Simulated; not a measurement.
## What biaxial strain +0.50 %, plane normal [001], relaxed out of plane does to MgS

Start from MgS in the rock salt structure (space group Fm-3m, No. 225; a = 5.230 Å). Axes: x, y, z lie along the cube axes.

One thing is altered: biaxial strain +0.50 %, plane normal [001], relaxed out of plane (Cartesian); in-plane vectors clamped, the third vector and the atoms free.

The values are results of PBE, without spin-orbit coupling, not measurements. Settings: 11×11×11 k-points, 0.05 eV Fermi–Dirac smearing.

- Volume per atom: 18.00 Å³ (base 17.88 Å³)
- Space group: I4/mmm (No. 139) (base Fm-3m (No. 225))
- Energy relative to the base (free energy F): +0.4 meV/atom
- Pressure (mean of the normal stresses, compression positive): -0.50 GPa (base 0.00 GPa)
- Band gap: 2.71 eV (base 2.76 eV)
- Gap character: indirect, Γ → M
- Smallest direct gap: 3.54 eV (base 3.60 eV)
- Electron mass: 0.51 mₑ along k, 0.30 mₑ across (at X) (base 0.52 mₑ along k, 0.29 mₑ across (at X))
- Valence-band top at Γ (three highest levels, from the VBM): 0.00, 0.00, -0.04 eV (base 0.00, 0.00, 0.00 eV)
- Out-of-plane strain: -0.29 %
- Mean in-plane stress (compression positive): -0.7 GPa

Final structure (turned so that z lies along the plane normal):

```
CELL_PARAMETERS angstrom
      3.71644     0.00000     0.00000
      0.00000     3.71644     0.00000
      1.85822    -1.85822     2.60713
ATOMIC_POSITIONS crystal
  Mg 0.00000 0.00000 0.00000
  S  0.50000 0.50000 0.00000
```

Effective masses come from finite differences of ±0.01 Å⁻¹. Along k means along the line from Γ to the band edge. No phonon test of stability was made. k-point labels follow each cell's own Brillouin zone.
